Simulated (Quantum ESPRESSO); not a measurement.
# Several settings converged on TaS2 (P-3m1, 3 atoms in the cell)

```
TaS2
1.0
    3.39301     0.00000     0.00000
   -1.69650     2.93843     0.00000
    0.00000     0.00000     6.18648
Ta S
1 2
Direct
  0.00000   0.00000   0.00000
  0.66667   0.33333   0.75428
  0.33333   0.66667   0.24572
```

Base method: PBEsol, SSSP 1.1.2 efficiency (PBE) pseudopotentials (plane waves; Quantum ESPRESSO 7.5).

Base settings: ecutwfc = 40 Ry; ecutrho = 320 Ry; occupations = smearing; smearing = gauss; degauss = 0.0073499 Ry; input_dft = pbesol; potentials = {Ta: Ta_pbe_v1.uspp.F.UPF, S: s_pbe_v1.4.uspp.F.UPF}; K_POINTS = automatic 5 5 3 0 0 0; conv_thr = 1e-10 Ry; mixing_beta = 0.3.

**Zone-centre phonons against the mesh**

In this ladder: ph.x.tr2_ph = 1e-14; ph.x.fildyn = dyn.G; dynmat.x.fildyn = dyn.G; dynmat.x.asr = crystal.

Frequencies are those of the unrelaxed cell, without the LO-TO term of polar crystals.

Only quantities that move along the ladder and can be compared are tabulated.

| K_POINTS | highest zone-centre frequency (cm⁻¹) | lowest optical frequency (cm⁻¹) |
|---|---|---|
| automatic 3 3 2 0 0 0 | 359.8 | -109.6 |
| automatic 5 5 2 0 0 0 | 373.8 | 157.5 |
| automatic 7 7 4 0 0 0 | 353.2 | 193.7 |
| automatic 9 9 4 0 0 0 | 356.3 | 208.5 |

Coarsest K_POINTS that holds the lowest optical frequency within 10 cm⁻¹: not settled: the last two steps still differ by 15 cm⁻¹, over half the tolerance, so the ladder does not show it.

Coarsest K_POINTS that holds the highest zone-centre frequency within 10 cm⁻¹ of the last step, with all finer ones: automatic 7 7 4 0 0 0; the step before is off by 18 cm⁻¹.

**The force threshold of a relaxation**

On TaS2 (P3m1, 3 atoms in the cell): one atom moved by 0.15 angstrom.

In this ladder: calculation = relax; tprnfor = default; tstress = default.

The mesh stays at the base's, so the ladder's end is converged at best in this setting alone.

Only quantities that move along the ladder and can be compared are tabulated.

| forc_conv_thr | free energy less the last step's (meV/atom) | largest force left (eV/Å) | relaxation steps |
|---|---|---|---|
| 0.0078 Ry/bohr | 0.21 | 0.1116 | 3 |
| 0.0019 Ry/bohr | 0.00 | 0.0003 | 5 |
| 0.00078 Ry/bohr | 0.00 | 0.0003 | 5 |
| 0.00019 Ry/bohr | 0.00 | 0.0003 | 5 |
| 3.9e-05 Ry/bohr | 0.00 | 0.0003 | 5 |

Coarsest forc_conv_thr that holds the largest force left within 0.02 eV/Å of the last step, with all finer ones: 0.0019 Ry/bohr; the step before is off by 0.11 eV/Å.

Coarsest forc_conv_thr that holds the free energy within 0.1 meV/atom of the last step, with all finer ones: 0.0019 Ry/bohr; the step before is off by 0.21 meV/atom.

On the base run: the starting cell comes from a database of computed structures (which also holds hypothetical and non-ambient phases and stackings), without a prior relaxation at this level. Its lattice was rescaled by up to half a per cent. Spin polarisation is off; with an odd number of electrons in the cell that forces a metal, and a magnetic state may lie lower. In the base run, with a pressure of about -4 GPa the cell is away from its equilibrium volume at this level. Without a gap this mesh is coarse (it stands for a supercell whose shortest vector is 17 Å).
